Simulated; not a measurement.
The reference is Ga$_{2}$Se$_{3}$ (space group Cc, No. 9; a = 6.6495 Å, b = 11.6492 Å, c = 6.6374 Å, α = 90.00°, β = 108.84°, γ = 90.00°).

Level of theory: Kohn–Sham DFT with the PBEsol functional, run with PAW and 420 eV plane waves, no SOC.

One change was made to it. Results:

```json
[
 {"quantity": "gap character", "base": "direct at Γ", "after": "indirect, Y → Γ"},
 {"quantity": "density", "base": "5.14 g/cm³", "after": "4.47 g/cm³"},
 {"quantity": "band gap", "base": "1.08 eV", "after": "2.05 eV"},
 {"quantity": "width of the top valence band", "base": "0.88 eV", "after": "0.20 eV"}
]
```

Question: Which change produced these results?
A) Ga → B
B) Se → O
C) Se → S

Answer: B, Se → O. For comparison, the band gap in the other runs: Ga → B gives 1.09 eV; Se → S gives 1.90 eV.

No phonon test of stability was made. As relaxed here, Ga2O3 and B2Se3 are hypothetical phases, not in the database extracts checked.
